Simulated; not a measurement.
# OH on the 1x1 (110) surface of bcc Ta, one in a 1x1 cell, started at the site 'top Ta'

These are PBE (plane waves to 420 eV, PAW) values and carry that method's errors.

Slab: 6 atoms, 6.8 Å thick at the start under the adsorbate (thin: gaps and levels are the slab's own); k 10x10x1, smearing 0.1 eV, dipole-corrected; 2 atoms held, the rest relaxed; no symmetry held; spin-polarised, no spin-orbit, no U, no dispersion correction. The starting moment vanished. At the end it is bonded to Ta. In PBE this state lies 0.39 eV over the lowest of the starts that converged ('bridge Ta-Ta (span 2.9 Å)').

adsorption energy against H2O(g) − ½ H2(g): -1.04 eV
work function of the top face: 4.07 eV
change of the work function: -0.70 eV
change of the step from the bottom to the top vacuum level, against the clean slab: -0.67 eV
energy released by relaxation: 1.75 eV
height of the binding atom over the mean of the host atoms within 0.3 Å of the top one: 1.918 Å
magnetic moment of the cell: 0.00 μB
distances from the binding atom to the host atoms of the cell, each counted once at its nearest periodic image (further images of the top Ta lie closer than the second value): Ta at 1.94 Å, Ta at 4.68 Å, Ta at 6.69 Å
largest move of a host atom: 0.18 Å
cost: roughly 10 core-minutes

A negative adsorption energy means that the adsorbate is more stable on the surface than in its reference.
